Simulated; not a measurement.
H interstitial started on P in zinc-blende AlP

All values below come from PBE, PAW (plane waves to 420 eV). The supercell holds 64 host sites (2×2×2 repeats of the unit cell), with a 2×2×2 shifted k-point sampling for the final energies. Site at the start: bound to P, open side. Charged cells carry a point-charge image correction with potential alignment at far atoms. Dielectric constants: PBE linear response of the host. Host gap at this level: 1.63 eV. These values are not converged in cell size to better than tenths of an eV. Levels are measured in PBE's own, too narrow, gap. Spin–orbit coupling is left out. Each state is the lowest found from its start.

Formation energies E_f are given with the Fermi level at the valence-band maximum. Chemical conditions: Al-rich (Δμ(H) = -0.003 eV, bounded by AlH3 (R-3c); only phases computed here count, gases as isolated molecules at 0 K). Reference phases: H: H2 molecule in a box.

The name describes the start; the neighbours show where the added atom ended.

```csv
charge,moment (μB),largest move off a lattice site (Å),neighbours of the added atom at the end (Å),image correction with alignment (eV),"E_f, Al-rich (eV)"
+1,not spin-polarised,0.58,"P 1.44, Al 1.90",0.19,0.46
0†,1.0,0.95,"P 1.43, Al 2.18",0.00,1.95
−1*,not spin-polarised,1.21,"P 1.43, Al 2.41",–,–
```

* At this level the carrier isn't localised at the defect: at charge −1 electrons occupy the conduction band. Such a state is shallow or no state of the defect, and this cell gives it no level.

† Not settled in this cell, so no level is given: charge 0: carriers not clearly localised.

No other site or start that was run ended lower by more than 0.1 eV.

Flagged in the runs: a strain field that reaches the edge of the cell.
